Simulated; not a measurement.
**Predicting a run: BaSnO₃ (Pm-3m), hydrostatic pressure (both signs)**

Cell and atoms relaxed with PBEsol to each stress σ (compression positive); gaps by PBEsol with spin-orbit coupling, rigid bands (plane waves, PAW). Unloaded cell: a = b = c = 4.122 Å, α = β = γ = 90.00°.

```csv
σ (GPa),ln(V/V₀) (%),gap (eV)
0,0,0.858
-2.00,1.36,0.691
2.00,-1.28,1.017
10.00,-5.74,1.598
```

Problem. Fit E_g = 0.858 eV + aσ + bσ² and ε = cσ + dσ² to the loaded rows by least squares.

Solution. a = 0.0816 eV/GPa, b = -7.60e-04 eV/GPa²; c = -0.661 %/GPa, d = 0.00866 %/GPa².

Problem. One run was withheld, at σ = 5.00 GPa. Predict its gap and its ln(V/V₀), then set them beside the run.

Solution. E_g = 0.858 + (0.0816)(5.00) + (-7.60e-04)(5.00)² = 1.247 eV and ε = (-0.661)(5.00) + (0.00866)(5.00)² = -3.09 %. The run gave 1.245 eV and -3.06 %, misses of 0.002 eV and 0.03 percentage points.

Gaps are resolved to about 0.01 eV; third decimals are kept for the arithmetic. Every relaxation keeps the starting phase (space group Pm-3m under this load), so a transition, a distortion that breaks the symmetry or fracture can't show.
